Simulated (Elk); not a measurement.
A self-consistent single point of KCl (Fm-3m, 2 atoms in the cell) with Elk

Method: PBEsol, all-electron FP-LAPW, Elk's shipped species files, APW+lo basis with extra local orbitals (Elk).

Input:

```
tasks
  0

xctype
  22

tforce
  .true.

rgkmax
  7.5

gmaxvr
  18.0

lmaxapw
  10

lmaxo
  8

nxlo
  2

lorbcnd
  .true.

lradstp
  2

nrmtscf
  2.0

lmaxi
  4

stype
  3

swidth
  0.000367493

avec
    0.0000000000    5.9372738192    5.9372738192
    5.9372738192    0.0000000000    5.9372738192
    5.9372738192    5.9372738192    0.0000000000

atoms
  2   : nspecies
  'K.in'   : spfname
  1   : natoms; atposl, bfcmt below
  0.0000000000  0.0000000000  0.0000000000    0.0 0.0 0.0
  'Cl.in'   : spfname
  1   : natoms; atposl, bfcmt below
  0.5000000000  0.5000000000  0.5000000000    0.0 0.0 0.0

ngridk
  5 5 5
```

Output (repeated stretches shortened):

```
│ Elk code version 10.2.4 │

All units are atomic (Hartree, Bohr, etc.)

│ Ground-state run starting from atomic densities │

Lattice vectors :
   0.000000000       5.937273819       5.937273819
   5.937273819       0.000000000       5.937273819
   5.937273819       5.937273819       0.000000000

Unit cell volume      :    418.5922960
Brillouin zone volume :   0.5925818889

Muffin-tin inner radius fraction :   0.1000000000E-01

Nuclei treated as point charges

Species :    1 (K)
 parameters loaded from : K.in
 name : potassium
 nuclear charge    :   -19.00000000
 electronic charge :    19.00000000
 atomic mass :    71271.84084
 muffin-tin radius :    2.400000000
 number of radial points in muffin-tin :    999
 atomic positions (lattice), magnetic fields (Cartesian) :
   1 :   0.00000000  0.00000000  0.00000000    0.00000000  0.00000000  0.00000000

Species :    2 (Cl)
 parameters loaded from : Cl.in
 name : chlorine
 nuclear charge    :   -17.00000000
 electronic charge :    17.00000000
 atomic mass :    64626.86545
 muffin-tin radius :    2.200000000
 number of radial points in muffin-tin :    799
 atomic positions (lattice), magnetic fields (Cartesian) :
   1 :   0.50000000  0.50000000  0.50000000    0.00000000  0.00000000  0.00000000

Total number of atoms per unit cell :    2

Spin treatment :
 spin-unpolarised

Number of Bravais lattice symmetries :   48
Number of crystal symmetries         :   48
Crystal has inversion symmetry
Real symmetric eigensolver will be used

k-point grid :      5     5     5
k-point offset :    0.000000000       0.000000000       0.000000000
k-point set is reduced with full crystal symmetry group
Total number of k-points :       10

Muffin-tin radius times maximum |G+k| :    7.500000000
 using average radius
Maximum |G+k| for APW functions       :    3.260869565
Maximum (1/2)|G+k|²                   :    5.316635161
Maximum |G| for potential and density :    18.00000000
 potential will be trimmed for |G| > 2 gkmax
Constant for pseudocharge density :   11
Radial integration step length :    2

G-vector grid sizes :     49    49    49
Number of G-vectors :    41151

Maximum angular momentum used for
 APW functions                      :   10
 outer part of muffin-tin           :    8
 inner part of muffin-tin           :    4

Total nuclear charge    :   -36.00000000
Total core charge       :    20.00000000
Total valence charge    :    16.00000000
Total excess charge     :    0.000000000
Total electronic charge :    36.00000000

Effective Wigner radius, rₛ :    1.405400295

Number of empty states         :    8
Total number of valence states :   16
Total number of core states    :   20

Conduction state local-orbitals added automatically
Total number of local-orbitals :  199

Exchange-correlation functional :     22     0     0
 PBEsol, Phys. Rev. Lett. 100, 136406 (2008)
 gradient requirement :    1
 generalised gradient approximation (GGA)

Smearing type :    3
 Fermi-Dirac
Smearing width :   0.3674930000E-03
Effective electronic temperature (K) :    116.0451112

Mixing type :    3
 Broyden mixing, J. Phys. A: Math. Gen. 17, L317 (1984)

Kohn-Sham potential initialised from atomic data

│ Self-consistent loop started │
│ Loop number : 1 │
 total energy                :     -1066.67636240
│ Loop number : 2 │
 total energy                :     -1066.62260480
RMS change in Kohn-Sham potential (target) :   0.2691083733     (  0.1000000000E-05)
Absolute change in total energy (target)   :   0.5375759782E-01 (  0.1000000000E-03)
│ Loop number : 3 │
 total energy                :     -1065.98170047
RMS change in Kohn-Sham potential (target) :   0.2301244135     (  0.1000000000E-05)
Absolute change in total energy (target)   :   0.6543437271     (  0.1000000000E-03)
│ Loop number : 4 │
 total energy                :     -1064.19711528
RMS change in Kohn-Sham potential (target) :   0.1184188823     (  0.1000000000E-05)
Absolute change in total energy (target)   :    1.948171125     (  0.1000000000E-03)
│ Loop number : 5 │
 total energy                :     -1062.94398272
RMS change in Kohn-Sham potential (target) :   0.4021139768E-01 (  0.1000000000E-05)
Absolute change in total energy (target)   :    1.740175343     (  0.1000000000E-03)
│ Loop number : 6 │
 total energy                :     -1062.46556603
RMS change in Kohn-Sham potential (target) :   0.1019885253E-01 (  0.1000000000E-05)
Absolute change in total energy (target)   :   0.9134605233     (  0.1000000000E-03)
│ Loop number : 7 │
 total energy                :     -1062.30407862
RMS change in Kohn-Sham potential (target) :   0.3886872012E-03 (  0.1000000000E-05)
Absolute change in total energy (target)   :   0.3898525394     (  0.1000000000E-03)
│ Loop number : 8 │
 total energy                :     -1062.30239672
RMS change in Kohn-Sham potential (target) :   0.2242268191E-03 (  0.1000000000E-05)
Absolute change in total energy (target)   :   0.9914504020E-01 (  0.1000000000E-03)
│ Loop number : 9 │
 total energy                :     -1062.29907330
RMS change in Kohn-Sham potential (target) :   0.5177577607E-04 (  0.1000000000E-05)
Absolute change in total energy (target)   :   0.2810967436E-01 (  0.1000000000E-03)
│ Loop number : 10 │
 total energy                :     -1062.29916432
RMS change in Kohn-Sham potential (target) :   0.2403129657E-04 (  0.1000000000E-05)
Absolute change in total energy (target)   :   0.6936397128E-02 (  0.1000000000E-03)
│ Loop number : 11 │
 total energy                :     -1062.29888765
RMS change in Kohn-Sham potential (target) :   0.1488182318E-05 (  0.1000000000E-05)
Absolute change in total energy (target)   :   0.2010768102E-02 (  0.1000000000E-03)
│ Loop number : 12 │
 total energy                :     -1062.29886201
RMS change in Kohn-Sham potential (target) :   0.6768662763E-06 (  0.1000000000E-05)
Absolute change in total energy (target)   :   0.5283371154E-03 (  0.1000000000E-03)
│ Loop number : 13 │
 total energy                :     -1062.29884672
RMS change in Kohn-Sham potential (target) :   0.1163321929E-06 (  0.1000000000E-05)
Absolute change in total energy (target)   :   0.1473725265E-03 (  0.1000000000E-03)
│ Loop number : 14 │
 total energy                :     -1062.29884399
RMS change in Kohn-Sham potential (target) :   0.3489175406E-07 (  0.1000000000E-05)
Absolute change in total energy (target)   :   0.3956905630E-04 (  0.1000000000E-03)
Convergence targets achieved

│ Loop number : 15 │

Energies :
 Fermi                       :    -0.177339040618E-01
 sum of eigenvalues          :     -608.408629378
 electron kinetic            :      1068.51540652
 core electron kinetic       :      1014.23665237
 Coulomb                     :     -2070.64368454
 Coulomb potential           :     -1598.33111275
 nuclear-nuclear             :     -136.655812555
 electron-nuclear            :     -2269.64463121
 Hartree                     :      335.656759232
 Madelung                    :     -1271.47812816
 xc potential                :     -78.5929231509
 exchange                    :     -58.5267913355
 correlation                 :     -1.64377484235
 electron entropic           :    -0.771560664669E-12
 total energy                :     -1062.29884419

Density of states at Fermi energy :   0.2721498929E-06
 (states/Hartree/unit cell)

Estimated indirect band gap :   0.1855323809
 from k-point      1 to k-point      1
Estimated direct band gap   :   0.1855323809
 at k-point      1

Charges :
 core                        :    20.00000000
 valence                     :    16.00000000
 interstitial                :    2.747401010
 muffin-tins (core leakage)
  species :    1 (K)
   atom    1                 :    17.58948029     (  0.1163838963E-06)
  species :    2 (Cl)
   atom    1                 :    15.66311870     (  0.1579172896E-04)
 total in muffin-tins        :    33.25259899
 total calculated charge     :    36.00000196
 total charge                :    36.00000000
 error                       :   0.1958769360E-05

│ Self-consistent loop stopped │

Forces :
 species :    1 (K)
  atom :    1
   Hellmann-Feynman          :     0.00000000   -0.00000000    0.00000000
   IBS                       :    -0.00000000    0.00000000   -0.00000000
   total force               :    -0.00000000   -0.00000000    0.00000000
   total magnitude           :     0.00000000
 species :    2 (Cl)
  atom :    1
   Hellmann-Feynman          :     0.00000000    0.00000000   -0.00000000
   IBS                       :    -0.00000000   -0.00000000    0.00000000
   total force               :     0.00000000    0.00000000   -0.00000000
   total magnitude           :     0.00000000
```

The run converged in 15 iterations. The count includes the last loop, which Elk runs after its targets are met.

The starting cell comes from a database of computed structures (which also holds hypothetical and non-ambient phases and stackings), without a prior relaxation at this level. Values depend on the basis (sphere radii, cutoffs, local orbitals), which need not be converged.
